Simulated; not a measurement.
A self-consistent single point of Mn2Al2Cu (I4mm, 5 atoms in the cell) with the unnamed code

Level of theory: PBEsol, PAW files made with PBE (plane waves; the unnamed code).

Input:

Unnamed-code input:
```yaml
# Mn2Al2Cu
crystal:
  lattice:
    - [-1.368590, 1.368590, 8.518935]
    - [1.368590, -1.368590, 8.518935]
    - [1.368590, 1.368590, -8.518935]
  atoms:
    - { symbol: Mn, position: [0.813350, 0.813350, 0.000000], spin: 4.0 }
    - { symbol: Mn, position: [0.387910, 0.387910, 0.000000], spin: 4.0 }
    - { symbol: Al, position: [0.590400, 0.590400, 0.000000] }
    - { symbol: Al, position: [0.217550, 0.217550, 0.000000] }
    - { symbol: Cu, position: [0.990790, 0.990790, 0.000000] }
kpoints:
  mp_grid: { grid: [10, 10, 10] }
hamiltonian:
  xc: pbesol
  pseudopotentials: { paw: { folder: ./paw }, kind: paw }
magnetization:
  spin_polarized: true
scf:
  occupations: { method: methfessel_paxton, width: 0.272 }
output:
  forces: true
  eigenvalues: true
  stress: true
```

The program printed (abridged):

```
WARN basis.ecutwfc = 420 eV, the default
WARN dft: RAYON_NUM_THREADS=1 ignored (pool sized by the plan → 1); use --threads N
basis.fft_grid_basis auto: the FFT boxes are laid along the combinations [[1, 0, 1], [0, 1, 1], [0, 0, 1]] of the cell's own vectors, 2.737, 2.737 and 8.736 Å …
Pseudopotentials: kind: paw
Pseudopotential: Mn, paw, valence charge 15
Pseudopotential: Al, paw, valence charge 3
Pseudopotential: Cu, paw, valence charge 19
Crystal: 5 atoms, lattice volume = 63.825 Å³
Basis set: ecut = 420 eV, 1265 PW (Γ), FFT grids on a1+a3, a2+a3, a3, exchange–correlation on 40×40×120 points (8 copies of the dense FFT grid, shifted against one another)
Bands: 38, of which v1, the nominal top of the filled ones, is band 28 counted from 1 (27 counted from 0)
Symmetry: 8 space group operations
Space group: I4mm (ITA 107), of the structure as read, at distance tolerance 4.0e-5 Å
Magnetic group: BNS 107.227 (UNI 887), of the structure as read, at distance tolerance 4.0e-5 Å
k-points: 102 of 1000 (time reversal used)
PAW frozen core: Mn, regenerated for the run's functional, and the local potential with it
PAW frozen core: Al, regenerated for the run's functional, and the local potential with it
PAW frozen core: Cu, regenerated for the run's functional, and the local potential with it
Initial density: superposition of atomic densities (chi_scale 0.1, normalization cell)
Starting moments: Σ|m| = 8 μB on 2 of 5 sites
Initial wavefunctions: pseudopotential atomic-orbital guess
Eigensolver: davidson
Functional: x = pbesol(κ = 0.804, μ = 0.12345679012345678), c = pbesol(β = 0.046)
SCF iter   1: F=—  HF=-15381.775853 eV  |F-HF|=—  |Δ(HF+E_count)|=         —  Δρ=2.80e-1 (↑2.80e-1 ↓2.80e-1)  dr2=1.14e2  dr2_m=2.16e1  M=1.755 μB ∫|m|=1.928 μB  β_m=0.30  ethr=3.10e-3  ⟨swp⟩=5.8  Hψ=28743  notcnv=0
Mixer restart at iter 1: flushing history
all-band conjugate gradients solve this SCF's bands
preconditioner: auto → Kerker (q_TF=auto, 2.661 Å⁻¹)
spin=Collinear: Kerker preconditioning applied to the charge; magnetization (m = ρ↑ − ρ↓) channel mixes plain (no charge-response kernel on spin).
SCF iter   2: F=—  HF=-15381.390374 eV  |F-HF|=—  |Δ(HF+E_count)|=   3.85e-1  Δρ=1.90e-1 (↑1.90e-1 ↓1.71e-1)  dr2=1.59e1  dr2_m=1.39e1  M=1.124 μB ∫|m|=1.298 μB  β_m=0.32  ethr=3.10e-3  ⟨swp⟩=4.0  Hψ=24211  notcnv=0  defer=431
   [... lines left out ...]
SCF iter  32: F=-15375.556681 eV  HF=-15375.556681 eV  |F-HF|=5.13e-9  |Δ(HF+E_count)|=   7.41e-9  S|Δr|=    0.00e0  Δρ=1.81e-6 (↑1.81e-6 ↓1.34e-6)  dr2=5.96e-9  dr2_m=2.32e-10  M=0.759 μB ∫|m|=1.831 μB  β_m=1.00  ethr=1.08e-10  ⟨swp⟩=2.0  Hψ=21287  notcnv=0
Mixer restart at iter 32: flushing history
SCF iter  33: F=-15375.556677 eV  HF=-15375.556681 eV  |F-HF|=3.75e-6  |Δ(HF+E_count)|=   1.29e-7  S|Δr|=    0.00e0  Δρ=3.08e-5 (↑3.02e-5 ↓3.08e-5)  dr2=3.91e-6  dr2_m=6.82e-10  M=0.759 μB ∫|m|=1.831 μB  β_m=1.00  ethr=1.08e-11  ⟨swp⟩=2.5  Hψ=13135  [...]
SCF iter  34: F=-15375.556681 eV  HF=-15375.556681 eV  |F-HF|=1.26e-7  |Δ(HF+E_count)|=   1.22e-7  S|Δr|=    0.00e0  Δρ=5.44e-6 (↑5.44e-6 ↓4.72e-6)  dr2=1.26e-7  dr2_m=2.45e-10  M=0.759 μB ∫|m|=1.831 μB  β_m=1.00  ethr=1.08e-11  ⟨swp⟩=2.3  Hψ=13128  [...]
SCF iter  35: F=-15375.556681 eV  HF=-15375.556681 eV  |F-HF|=2.64e-8  |Δ(HF+E_count)|=   5.25e-9  S|Δr|=    0.00e0  Δρ=2.18e-6 (↑2.18e-6 ↓1.83e-6)  dr2=2.76e-8  dr2_m=4.45e-11  M=0.759 μB ∫|m|=1.831 μB  ethr=1.08e-11  ⟨swp⟩=3.0  Hψ=15885  notcnv=0
SCF 1 converged in 35 iterations: F = -15375.556681 eV  dr2 = 2.76e-8
WARN: the starting moments were not kept: 1 of 2 ended reversed and 1 kept their direction, counting a site from 0.1 μB …
Stability not checked (fill_not_monotonic)
SCF converged after 35 iterations
an eigenvalue changed by more than its tolerance at an iteration that met the thresholds in force, so the SCF went on 2 times, its first undamped step at …
Magnetization: 0.7594 μB (27.8797 up, 27.1203 down)
Absolute magnetization: 1.8335 μB (∫|ρ↑−ρ↓|, with the PAW one-centre terms)
Spin contamination: 0.2518 ħ² per cell (⟨S²⟩ above its minimum at these occupations)
Per-site moments (μB) at R_I (Å): [(-0.4791283978713733, 0.9549931819333711), (1.126421174198728, 0.9549931819333711), (0.010160340756876895, 1.0618465462613813), (0.014690931381123214, 1.0443865626686963), (0.02022113606918421, 1.0618465462613813)]
Free energy (F): -15375.556681 eV
Harris-Foulkes:  -15375.556681 eV  (|F-HF|=2.64e-8)
Internal energy: -15375.555695 eV  (E = F + TS)
E sigma→0 (E₀):  -15375.556434 eV
Entropy (-TS):   -0.000986 eV (-0.197 meV/atom)
Fermi energy:    14.015107 eV
--- Per-component energies (eV) ---
  E_band       = -869.039066
  E_kinetic    = 954.505894
  E_local      = -15392.582722  (includes V_loc(G=0)·N_el)
  E_nonlocal   = 1820.387394
  E_hartree    = 6808.066682
   [... lines left out ...]
  max |Σ_I F_I| component: 7.62e-7 eV/Å
--- Stress (GPa, compression-positive) ---
       -2.502992      -0.000000      -0.000000
       -0.000000      -2.502992       0.000000
       -0.000000       0.000000      -3.411356
  P = ⅓ Tr σ = -2.8058 GPa (-28.058 kbar)
  The stress holds the Pulay correction. Without it, at fixed plane waves, as pw.x and ABINIT print it: P = -2.9692 GPa
--- Band table (eV; the first three rows and the last of 204) ---
  k-point 0 ↑: bands = ["-98.8870", "-65.5412", "-64.5802", "-56.4701", "-56.3544", "-56.3544", "-34.4921", "-34.3485", "-34.3485", "-33.4175", "-33.4175", "-33.4001", "3.1001", "5.3379", "6.4590", "9.1516", "9.6221", "10.1427", "10.3179", [...]
  k-point 1 ↑: bands = ["-98.8866", "-65.5358", "-64.5795", "-56.4697", "-56.3566", "-56.3566", "-34.4969", "-34.3656", "-34.3568", "-33.4395", "-33.4278", "-33.3876", "3.4949", "5.7090", "6.8732", "9.3359", "9.7583", "10.2732", "10.3977", [...]
  k-point 2 ↑: bands = ["-98.8858", "-65.5227", "-64.5766", "-56.4687", "-56.3624", "-56.3622", "-34.5019", "-34.4107", "-34.3850", "-33.4843", "-33.4542", "-33.3675", "4.6546", "6.7853", "8.0171", "9.7434", "10.1172", "10.3867", "10.3917", [...]
  k-point 101 ↓: bands = ["-98.8483", "-65.1390", "-64.2404", "-56.4288", "-56.3194", "-56.3194", "-34.0192", "-34.0192", "-34.0042", "-33.0931", "-33.0931", "-33.0158", "3.2381", "4.7316", "8.0454", "8.4801", "9.7377", "9.8007", "10.4115", [...]
```

The run converged in 35 iterations.

The starting cell comes from a database of computed structures (which also holds hypothetical and non-ambient phases and stackings), without a prior relaxation at this level. The magnetic order is the one reached from the typed start; others were not searched systematically. The program warned that a starting moment was not kept. The unnamed code's pressure includes its estimate of the finite-basis (Pulay) stress.

Cost on one core of a shared machine: roughly 80 s.
